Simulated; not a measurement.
CdSe under load (space group P6_3mc), the program with PBE with spin-orbit coupling, rigid bands. Condition of this run: hydrostatic pressure of 0.7 GPa (compression positive) (the target of the relaxation). Band gap 0.58 eV, N_c = 4.84e17 cm⁻³ and N_v = 2.17e19 cm⁻³ at 300 K, conductivity masses along x (a = (4.28, 0.00, 0.00) Å; b = (-2.14, 3.71, 0.00) Å; c = (0.00, 0.00, 6.99) Å) of 0.0788 mₑ (electrons) and 0.858 mₑ (holes). Take k_BT = 0.02585 eV.

Q: What thermal injection velocity √(2k_BT/πm) limits a ballistic channel along the direction named?

A: 1.92e7 cm/s for electrons and 5.81e6 cm/s for holes, a ratio of √(m_h/m_e) = 3.30, for dilute carriers.

Q: Find the intrinsic carrier density and the intrinsic Fermi level.

A: n_i = √(N_c N_v) exp(−E_g/2k_BT) = 3.24e18 × exp(−11.22) = 4.4e13 cm⁻³. The level lies (k_BT/2) ln(N_v/N_c) = 49 meV from mid-gap (positive towards the conduction band). Each 0.1 eV added to the gap lowers n_i by a factor of 6.9.

Rigid bands with the computed gap; masses take one relaxation time for all states. Geometry: cell and atoms relaxed with PBEsol.
